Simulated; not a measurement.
Base system: HfO2 (space group P4_2/nmc, No. 137; a = 3.567 Å, c = 5.166 Å).

Now apply this change: Al takes the place of Hf on all its sites; the structure is relaxed again.

Levels (PAW): PBEsol (420 eV, no spin-orbit coupling); r2SCAN (500 eV, without spin-orbit coupling).

The geometry is relaxed with PBEsol.

- PBEsol pressure: 0.0 GPa

Predict the pressure from r2SCAN.

The pressure goes from zero to -0.8 GPa.

Single points use the geometry relaxed with PBEsol. Their cutoffs differ, which shifts pressures a little. No phonon test of stability was made. As relaxed here, AlO2 is a hypothetical phase, not in the database extracts checked. The final runs are not spin-polarised. This is not the structure that HfO2 has at room temperature and ambient pressure.
